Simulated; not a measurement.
Starting structure for the (111) surface of rock-salt PbSe in its 1x1 cell (cut with top plane Pb, bottom plane Pb), relaxed from an ideal cut (the real face may reconstruct), outermost plane spacing 1.79 Å in the ideal cut (one of several cuts of this face), with 1 Pb a cell over the bulk's ratio.

```xyz
7
Lattice="4.3965 0.0000 0.0000 -2.1982 3.8075 0.0000 0.0000 0.0000 27.0000" Properties=species:S:1:pos:R:3 pbc="T T T"
Pb     0.0000     2.5383     8.1154
Se     0.0000     0.0000     9.9103
Pb     2.1982     1.2692    11.7051
Se     0.0000     2.5383    13.5000
Pb     0.0000     0.0000    15.2949
Se     2.1982     1.2692    17.0897
Pb     0.0000     2.5383    18.8846
```

The numbers are results of PBE (plane waves to 420 eV, PAW), not measurements.

Slab: 7 atoms, Pb4Se3, 10.8 Å thick at the start; k 7x7x1, smearing 0.025 eV, dipole-corrected; all atoms relaxed; symmetry of the start imposed; no spin (no spin-polarised run to compare, though such a face may carry moments), no spin-orbit, no U.

Q: Which atoms move most when this structure relaxes, how far, and what energy is gained?

A: the energy falls by 0.15 eV. Moves over a fifth of the largest (Å, atoms counted from 1):

| atom | Δx | Δy | Δz |
|---|---|---|---|
| Se2 | 0.00 | 0.00 | -0.16 |
| Se6 | 0.00 | 0.00 | 0.16 |
| Pb1 | 0.00 | 0.00 | 0.09 |
| Pb7 | 0.00 | 0.00 | -0.09 |

Path of the relaxation:

```tsv
step	E − E_final (eV)
1	0.149
2	0.028
3	0.013
4	0.000
5	0.000
```
